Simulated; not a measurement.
```
CELL_PARAMETERS angstrom
      3.84516     0.00000     0.00000
      0.00000     6.30568     0.00000
      0.00000     0.00000    33.90540
ATOMIC_POSITIONS crystal
  Zn 0.00000 0.00222 0.00124
  S  0.00000 0.37429 0.00161
  Zn 0.50000 0.50081 0.03406
  S  0.50000 0.87448 0.03363
  Zn 0.50000 0.99950 0.09916
  S  0.50000 0.37410 0.09942
  Zn 0.00000 0.49966 0.13211
  S  0.00000 0.87413 0.13194
  Zn 0.00000 0.99956 0.19744
  S  0.00000 0.37405 0.19755
  Zn 0.50000 0.49959 0.23027
  S  0.50000 0.87408 0.23019
  Zn 0.50000 0.99954 0.29567
  S  0.50000 0.37405 0.29573
  Zn 0.00000 0.49956 0.32846
  S  0.00000 0.87406 0.32841
  Zn 0.00000 0.99954 0.39388
  S  0.00000 0.37405 0.39392
  Zn 0.50000 0.49954 0.42666
  S  0.50000 0.87405 0.42662
  Zn 0.50000 0.99956 0.49209
  S  0.50000 0.37406 0.49213
  Zn 0.00000 0.49954 0.52488
  S  0.00000 0.87405 0.52482
  Zn 0.00000 0.99959 0.59028
  S  0.00000 0.37408 0.59036
  Zn 0.50000 0.49956 0.62311
  S  0.50000 0.87405 0.62299
  Zn 0.50000 0.99966 0.68844
  S  0.50000 0.37413 0.68860
  Zn 0.00000 0.49950 0.72139
  S  0.00000 0.87410 0.72113
  Zn 0.00000 0.00081 0.78649
  S  0.00000 0.37448 0.78691
  Zn 0.50000 0.50222 0.81930
  S  0.50000 0.87429 0.81893
  Cd 0.50000 0.99670 0.89048
  S  0.50000 0.39605 0.88556
  Cd 0.00000 0.49670 0.93007
  S  0.00000 0.89605 0.93498
```

The numbers are results of PBE (plane waves to 420 eV, PAW), not measurements. Scalar-relativistic, without spin–orbit coupling; PBE gaps are too small against experiment. Its k-point mesh 6×4×1, Fermi–Dirac width 0.01 eV.

### Question
This cell holds two materials in layers. Name them, and give its gap.

### Answer
A (10-10) superlattice of 9 layers of ZnS and 1 of CdS (both in the wurtzite type), in-plane lattice that of ZnS; the cell holds Zn18S20Cd2 (ZnS held in this type, which need not be the stable form).
The strain of bulk CdS held on this lattice, in plane and along the normal is -8.37 and -7.66 %, then +8.91 % and the PBE gap of the superlattice over the mesh and listed points off it is 1.79 eV.
